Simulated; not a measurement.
Take CuI in the zinc blende structure (space group F-43m, No. 216) as the base.

```
CELL_PARAMETERS angstrom
      0.00000     3.01043     3.01043
      3.01043     0.00000     3.01043
      3.01043     3.01043     0.00000
ATOMIC_POSITIONS crystal
  I  0.75000 0.75000 0.75000
  Cu 0.00000 0.00000 0.00000
```

The other end (x = 1) is CuCl in the zinc blende structure (space group F-43m, No. 216): 19.22 Å³/atom, gap 0.96 eV.

Calculations: r2SCAN/PAW, spin-orbit coupling left out, earlier PAW set.

Cl replaces a fraction x of I; each row is one arrangement (x, atoms in the cell, starting space group or random), fully relaxed.

One change was made to it. Results:

```csv
quantity,base,after
electron mass,0.18 mₑ (at Γ),"0.27 mₑ along a, 0.25 mₑ along b, 0.26 mₑ along c (at Γ)"
volume per atom,27.28 Å³,21.19 Å³
```

**Question.** What was done to the base?
A) x(Cl) = 0.75, 8 atoms, Amm2
B) x(Cl) = 0.5, 4 atoms, R3m
C) x(Cl) = 0.25, 8 atoms, P-43m
D) x(Cl) = 0.75, 8 atoms, Pmm2

**Answer.** A, x(Cl) = 0.75, 8 atoms, Amm2. For comparison, the electron mass in the other runs: x(Cl) = 0.5, 4 atoms, R3m gives 0.23 mₑ along c, 0.26 mₑ across (at Γ); x(Cl) = 0.25, 8 atoms, P-43m gives 0.21 mₑ (at Γ); x(Cl) = 0.75, 8 atoms, Pmm2 gives 0.24 mₑ along a, 0.25 mₑ along b, 0.25 mₑ along c (at Γ).

Each cell is one ordered arrangement of few atoms, which overstates ordering effects compared with a random alloy. Spin-orbit coupling, missing from the scalar runs, can matter with I. Effective masses come from finite differences of ±0.01 Å⁻¹. No phonon test of stability was made. No Hubbard U is applied. All final runs are without spin polarisation.
